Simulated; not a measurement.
## Element substitutions in Ca

Start from Ca in the fcc (Cu type) structure (space group Fm-3m, No. 225; a = 5.455 Å).

Each row replaces one element on all its sites; cell and atoms are relaxed.

Levels (PAW): PBEsol (420 eV, without spin-orbit coupling); r2SCAN (500 eV, without spin-orbit coupling).

Pressures by level, all at the geometries relaxed with PBEsol:

```
case      PBEsol   r2SCAN
-------  -------  -------
base     0.0 GPa  1.2 GPa
Ca → Ti  0.0 GPa  4.8 GPa
Ca → Mg  0.0 GPa  0.1 GPa
Ca → Eu  0.0 GPa  1.9 GPa
```

The magnetic state is the one reached from the starting moments; the real material's order can differ, and small cells can't hold many antiferromagnetic ones. The state of the 4f shell was not checked for lower solutions. Single points use the geometry relaxed with PBEsol. Their cutoffs differ, which shifts pressures a little. No phonon test of stability was made. For Mg and Eu in this form, whether it has been made was not checked. Spin-polarised in the final run: PBEsol Eu and r2SCAN Eu, both ferromagnetic in a one-atom cell, whereas real Eu orders as an antiferromagnetic spiral at low temperature; the other runs are not. This is not the structure that Ti has at room temperature and ambient pressure. This is not the structure that Mg has at room temperature and ambient pressure. This is not the structure that Eu has at room temperature and ambient pressure.
